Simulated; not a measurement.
**Worked example: self-consistent single point of a (001) slab of TiB2 (cut from a parent of space group no. 191; 6 atoms in the cell) in the unnamed code**

Level of theory: revPBE, PAW files made with PBE (plane waves; the unnamed code).

This input was run:

Unnamed-code input:
```yaml
crystal:
  lattice:
    - [2.964504, 0.000000, 0.000000]
    - [-1.482252, 2.567335, 0.000000]
    - [0.000000, 0.000000, 18.843100]
  atoms:
    - { symbol: Ti, position: [0.000000, 0.000000, 0.457159] }
    - { symbol: Ti, position: [0.000000, 0.000000, 0.628511] }
    - { symbol: B, position: [0.333333, 0.666667, 0.371489] }
    - { symbol: B, position: [0.666667, 0.333333, 0.371489] }
    - { symbol: B, position: [0.333333, 0.666667, 0.542835] }
    - { symbol: B, position: [0.666667, 0.333333, 0.542835] }
kpoints:
  mp_grid:
    grid: [17, 17, 1]
hamiltonian:
  xc: revpbe
  pseudopotentials:
    paw: { folder: ./paw }
    kind: paw
scf:
  occupations:
    method: fermi_dirac
    width: 0.0037 Ry
output:
  forces: true
  eigenvalues: true
  stress: true
```

Output, abridged:

```
WARN the atoms were moved onto the symmetric positions of the space group found under crystal.symmetry.tolerance 1.0e-5 (fractional …
WARN basis.ecutwfc = 420 eV, the default
Pseudopotentials: kind: paw
Pseudopotential: Ti, paw, valence charge 12
Pseudopotential: B, paw, valence charge 3
Crystal: 6 atoms, lattice volume = 143.412 Å³
Basis set: ecut = 420 eV, 2739 PW (Γ), exchange–correlation on 40×40×256 points (8 copies of the dense FFT grid, shifted against one another)
Bands: 24, of which v1, the nominal top of the filled ones, is band 18 counted from 1 (17 counted from 0)
Symmetry: 12 space group operations
Space group: P6mm (ITA 183), of the structure as read, at distance tolerance 5.2e-5 Å
k-points: 33 of 289
PAW frozen core: Ti, regenerated for the run's functional, and the local potential with it
PAW frozen core: B, regenerated for the run's functional, and the local potential with it
Initial density: superposition of atomic densities (neutral atoms: chi_scale 0, normalization atom)
Initial wavefunctions: pseudopotential atomic-orbital guess
Eigensolver: davidson
Functional: x = revpbe(κ = 1.245, μ = 0.2195149727645171), c = pbe(β = 0.06672455060314922)
SCF iter   1: F=—  HF=-5642.291922 eV  |F-HF|=—  |Δ(HF+E_count)|=         —  Δρ=8.88e-2  dr2=7.90e1  ethr=3.10e-3  ⟨swp⟩=8.6  Hψ=5001  notcnv=0
all-band conjugate gradients solve this SCF's bands
preconditioner: auto → LDOS
SCF iter   2: F=—  HF=-5707.283032 eV  |F-HF|=—  |Δ(HF+E_count)|=    6.50e1  Δρ=3.23e-1  dr2=2.62e3  ethr=3.10e-3  ⟨swp⟩=15.6  Hψ=9833  notcnv=0  defer=19  recentre
SCF iter   3: F=—  HF=-5637.856796 eV  |F-HF|=—  |Δ(HF+E_count)|=    6.94e1  Δρ=6.25e-2  dr2=4.80e1  ethr=3.10e-3  ⟨swp⟩=10.5  Hψ=5259  notcnv=0  defer=24
SCF iter   4: F=—  HF=-5634.866919 eV  |F-HF|=—  |Δ(HF+E_count)|=    2.99e0  Δρ=1.40e-2  dr2=2.81e0  ethr=3.10e-3  ⟨swp⟩=8.2  Hψ=2840  notcnv=0  defer=21
SCF iter   5: F=—  HF=-5634.661750 eV  |F-HF|=—  |Δ(HF+E_count)|=   2.05e-1  Δρ=1.23e-2  dr2=3.39e0  ethr=3.10e-3  ⟨swp⟩=2.5  Hψ=1325  notcnv=0  defer=14
SCF iter   6: F=—  HF=-5634.575942 eV  |F-HF|=—  |Δ(HF+E_count)|=   8.58e-2  Δρ=1.28e-2  dr2=2.08e0  ethr=3.10e-3  ⟨swp⟩=3.5  Hψ=1083  notcnv=0  defer=14
SCF iter   7: F=—  HF=-5634.568548 eV  |F-HF|=—  |Δ(HF+E_count)|=   7.39e-3  Δρ=7.64e-3  dr2=9.28e-1  ethr=3.10e-3  ⟨swp⟩=1.8  Hψ=1113  notcnv=0  defer=13
SCF iter   8: F=—  HF=-5634.559814 eV  |F-HF|=—  |Δ(HF+E_count)|=   8.73e-3  Δρ=2.54e-3  dr2=1.22e-1  ethr=2.58e-3  ⟨swp⟩=2.2  Hψ=917  notcnv=0  defer=13
SCF iter   9: F=—  HF=-5634.560221 eV  |F-HF|=—  |Δ(HF+E_count)|=   4.07e-4  Δρ=3.07e-4  dr2=2.22e-4  ethr=3.40e-4  ⟨swp⟩=3.1  Hψ=1093  notcnv=0  defer=14
SCF iter  10: F=—  HF=-5634.560628 eV  |F-HF|=—  |Δ(HF+E_count)|=   4.07e-4  Δρ=1.65e-4  dr2=2.12e-4  ethr=6.17e-7  ⟨swp⟩=3.5  Hψ=1639  notcnv=0  defer=13
SCF iter  11: F=—  HF=-5634.560649 eV  |F-HF|=—  |Δ(HF+E_count)|=   2.06e-5  Δρ=2.09e-4  dr2=4.13e-4  ethr=5.89e-7  ⟨swp⟩=2.7  Hψ=1392  notcnv=0  defer=13
SCF iter  12: F=—  HF=-5634.560635 eV  |F-HF|=—  |Δ(HF+E_count)|=   1.32e-5  Δρ=2.72e-5  dr2=4.34e-6  ethr=5.89e-7  ⟨swp⟩=1.1  Hψ=790  notcnv=0  defer=13
SCF iter  13: F=—  HF=-5634.560597 eV  |F-HF|=—  |Δ(HF+E_count)|=   3.84e-5  Δρ=2.57e-5  dr2=1.79e-6  ethr=1.21e-8  ⟨swp⟩=2.9  Hψ=1497  notcnv=0  defer=13
SCF iter  14: F=—  HF=-5634.560597 eV  |F-HF|=—  |Δ(HF+E_count)|=   2.98e-9  Δρ=7.49e-6  dr2=1.93e-7  ethr=4.96e-9  ⟨swp⟩=2.2  Hψ=1010  notcnv=0  defer=13
SCF iter  15: F=-5634.560597 eV  HF=-5634.560597 eV  |F-HF|=6.84e-9  |Δ(HF+E_count)|=   2.23e-8  Δρ=1.75e-6  dr2=1.54e-8  ethr=2.78e-10  ⟨swp⟩=13.8  Hψ=5295  notcnv=0
SCF 1 converged in 15 iterations: F = -5634.560597 eV  dr2 = 1.54e-8
SCF converged after 15 iterations
Free energy (F): -5634.560597 eV
Harris-Foulkes:  -5634.560597 eV  (|F-HF|=6.84e-9)
Internal energy: -5634.518841 eV  (E = F + TS)
E sigma→0 (E₀):  -5634.539719 eV
Entropy (-TS):   -0.041756 eV (-6.959 meV/atom)
Fermi energy:    1.908486 eV
--- Per-component energies (eV) ---
  E_band       = -640.314213
  E_kinetic    = 763.762645
  E_local      = -22985.105212  (includes V_loc(G=0)·N_el)
  E_nonlocal   = 150.813630
  E_hartree    = 11117.136697
  E_xc         = -366.358101
  E_vxc        = -448.513205  (∫ρ·V_xc dr)
  E_paw        = -2405.721385  (= ΣΔE_a)
  E_vpaw       = -355.552217  (= ΣTr[D̂ρ^β])
  E_aug_tail   = -0.000146  (compensation charges beyond the density's cutoff)
  E_ewald      = 8091.064241
  E_core_change = -0.111211  (= ΣΔE_core)
  E_smearing   = -0.041756  (= −TS)
  E_closure    = 0.000000  (closes the sum)
  Σ components = -5634.560597   (vs F -5634.560597, Δ=0.00e0)
--- Forces (eV/Å), atoms counted from 1 ---
  atom   1  Ti     0.00000000    -0.00000000    -0.98268681
  atom   2  Ti     0.00000000    -0.00000000    -0.23292210
  atom   3  B      0.00000000    -0.00000000     0.23188214
  atom   4  B      0.00000000     0.00000000     0.23188214
  atom   5  B      0.00000000    -0.00000000     0.37597482
  atom   6  B      0.00000000     0.00000000     0.37597482
  max |Σ_I F_I| component: 1.05e-4 eV/Å
--- Stress (GPa, compression-positive) ---
        4.876073       0.000000       0.000000
        0.000000       4.876073      -0.000000
        0.000000      -0.000000      -0.332501
  P = ⅓ Tr σ = 3.1399 GPa (31.399 kbar)
  The stress holds the Pulay correction. Without it, at fixed plane waves, as pw.x and ABINIT print it: P = 3.0820 GPa
--- Band table (eV; the first three rows and the last of 33) ---
  k-point 0: bands = ["-55.1000", "-54.5680", "-31.5411", "-31.0057", "-31.0057", "-30.9840", "-30.5270", "-30.5270", "-10.8752", "-8.8431", "-4.2716", "-1.4250", "0.2666", "0.2666", "1.0025", "1.7671", "2.0415", "2.0415", "2.8342", "2.8342", [...]
  k-point 1: bands = ["-55.0978", "-54.5657", "-31.5384", "-31.0211", "-31.0092", "-30.9806", "-30.5439", "-30.5308", "-10.8146", "-8.7906", "-4.1939", "-1.3641", "0.0110", "0.1844", "0.9840", "1.6551", "1.8216", "1.8976", "2.8196", "2.8336", [...]
  k-point 2: bands = ["-55.0915", "-54.5589", "-31.5308", "-31.0651", "-31.0192", "-30.9711", "-30.5919", "-30.5414", "-10.6352", "-8.6340", "-3.9670", "-1.1942", "-0.6684", "-0.0659", "0.8567", "1.1237", "1.5938", "1.7389", "2.6486", "2.9653", [...]
  k-point 32: bands = ["-55.0264", "-54.4897", "-31.4509", "-31.3422", "-31.2861", "-30.8911", "-30.8726", "-30.8300", "-6.5974", "-6.1760", "-4.7339", "-4.6457", "-4.2455", "-2.4495", "-0.6270", "-0.4079", "1.8717", "1.9705", "2.2498", "2.5685", [...]
```

The run converged in 15 iterations.

The starting cell comes from a database of computed structures (which also holds hypothetical and non-ambient phases and stackings), without a prior relaxation at this level. The slab is cut from that crystal, and its faces are unrelaxed. Its lattice was rescaled in the plane by a random factor within 2.5 % of one. Spin polarisation is off. The two faces of this cut differ, and no dipole correction was used.

Cost on one core of a shared machine: roughly 40 s.
